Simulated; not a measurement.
Consider this model of liquid or glassy (it is in mid-quench) Zn32O20N8. The frame is taken from the quench, at a set temperature of 990 K (mean kinetic temperature of the ramp that ends there 1033 K), run with the CHGNet potential and a short-range wall. O and N atoms were pushed apart under 1.9 Å during the dynamics, to hinder bonds among them. The volume is set by the preparation, not predicted. It is a model cell: composition and starting density were chosen by hand, and all elements were melted together. The stretch lasted under a few ps.

```
CELL_PARAMETERS angstrom
      9.22222     0.00000     0.00000
      0.00000     9.22222     0.00000
      0.00000     0.00000     9.22222
ATOMIC_POSITIONS crystal
  Zn 0.63661 0.94912 0.17074
  Zn 0.30063 0.11890 0.11213
  Zn 0.38725 0.83813 0.01836
  Zn 0.91218 0.12131 0.24489
  Zn 0.41060 0.91740 0.60761
  Zn 0.17098 0.03801 0.77437
  Zn 0.15906 0.39012 0.78540
  Zn 0.58468 0.11133 0.85871
  Zn 0.47780 0.52414 0.38203
  Zn 0.66428 0.14026 0.45872
  Zn 0.60437 0.78000 0.42866
  Zn 0.42031 0.23281 0.61943
  Zn 0.34064 0.37791 0.99804
  Zn 0.17003 0.71239 0.86445
  Zn 0.76360 0.39831 0.93251
  Zn 0.93945 0.86079 0.56015
  Zn 0.26569 0.71293 0.39625
  Zn 0.52203 0.59988 0.03556
  Zn 0.86017 0.05362 0.83150
  Zn 0.57038 0.24649 0.17706
  Zn 0.05577 0.86860 0.19416
  Zn 0.00582 0.25403 0.55274
  Zn 0.21457 0.37898 0.40806
  Zn 0.02263 0.24710 0.01680
  Zn 0.93969 0.58586 0.56842
  Zn 0.72723 0.76348 0.82621
  Zn 0.41741 0.62658 0.69552
  Zn 0.20355 0.07947 0.39777
  Zn 0.81557 0.41607 0.29193
  Zn 0.66014 0.39926 0.61912
  Zn 0.13303 0.57002 0.17754
  Zn 0.81718 0.67865 0.15381
  O  0.54575 0.39169 0.03192
  O  0.55072 0.98326 0.41067
  O  0.85857 0.40004 0.52970
  O  0.15073 0.75945 0.05196
  O  0.84030 0.90689 0.18548
  O  0.82359 0.29707 0.11064
  O  0.37157 0.08238 0.74315
  O  0.42157 0.43607 0.59084
  O  0.78246 0.72901 0.57651
  O  0.76965 0.60048 0.94596
  O  0.88542 0.09997 0.44966
  O  0.67317 0.94349 0.85054
  O  0.11101 0.58000 0.71307
  O  0.06222 0.19762 0.81994
  O  0.59138 0.70023 0.20475
  O  0.63304 0.31875 0.36281
  O  0.11838 0.84689 0.40354
  O  0.94703 0.57786 0.29596
  O  0.00277 0.89427 0.76575
  O  0.14551 0.41469 0.02931
  N  0.42689 0.73760 0.53661
  N  0.77112 0.24442 0.77852
  N  0.39610 0.67374 0.89234
  N  0.30713 0.50281 0.27157
  N  0.64998 0.21123 0.68212
  N  0.20263 0.22601 0.54673
  N  0.10764 0.08210 0.15759
  N  0.50445 0.09430 0.06765
```

All values below come from PBE, scalar-relativistic without spin-orbit coupling (plane waves to 420 eV, PAW). Sampling: the zone centre alone; Fermi-Dirac width 0.1 eV; no spin polarisation.

Problem. What static pressure (without the ions' kinetic part) does the frame have on this sampling and cutoff?

Solution. 4.39 GPa

Problem. Predict the force on each atom.

Solution. 
```
atom     Fx     Fy     Fz
----  -----  -----  -----
Zn1   -0.45  -0.23   0.08
Zn2    0.28  -0.83   0.06
Zn3   -0.22   0.77   0.06
Zn4   -0.18  -0.55  -0.02
Zn5    0.08   2.30   0.82
Zn6    0.15  -1.39  -0.49
Zn7   -0.65   0.29  -0.43
Zn8   -2.83   2.15   0.97
Zn9    0.88  -0.54   0.40
Zn10   1.69  -0.67   1.54
Zn11   1.04  -0.33   0.09
Zn12  -0.58   0.85   0.12
Zn13   1.01   0.64   0.31
Zn14  -0.59  -0.63  -1.98
Zn15  -0.57  -0.68  -0.71
Zn16   0.87   1.53  -0.61
Zn17   0.67  -0.96   0.35
Zn18   0.80  -0.23   0.30
Zn19   0.71  -0.18  -0.52
Zn20   0.91   0.85   1.16
Zn21  -0.45   0.90   0.22
Zn22  -2.61  -0.44   0.38
Zn23   0.95   0.36  -0.17
Zn24  -0.38  -0.50   1.14
Zn25   0.45  -0.29   0.30
Zn26   0.82  -2.11  -0.69
Zn27  -0.12  -1.43   1.58
Zn28  -0.93  -1.22  -0.77
Zn29   0.14  -0.23   0.91
Zn30   0.23   1.92  -1.40
Zn31  -0.40   0.21  -0.50
Zn32  -0.47   0.56  -0.09
O33   -0.70   0.45  -0.88
O34   -0.48  -0.23  -0.61
O35   -0.03   0.64  -0.13
O36    0.49  -0.05   1.93
O37   -0.44  -0.32  -0.23
O38    0.78  -0.76   0.79
O39    0.25  -2.47   0.42
O40    1.47   0.70  -0.10
O41   -0.81   0.07   0.11
O42    0.02   1.18   0.52
O43   -0.04  -0.38   0.36
O44    1.35  -1.60   0.07
O45   -0.22  -0.42  -0.60
O46   -0.39   1.51  -0.03
O47    0.84   0.64   1.13
O48   -0.77   1.71  -1.08
O49   -0.75   1.54   0.21
O50    0.01   0.33  -0.75
O51    0.43   0.82  -0.13
O52   -0.15   0.19  -0.98
N53   -0.27  -0.52  -2.54
N54    0.68  -0.39   1.15
N55   -0.57   0.05  -0.40
N56   -0.70   0.51   0.76
N57   -0.97  -1.31  -0.44
N58    1.14  -0.11  -1.07
N59    0.73   0.51   0.85
N60   -1.19  -2.20  -0.73
```
(forces in eV/Å)
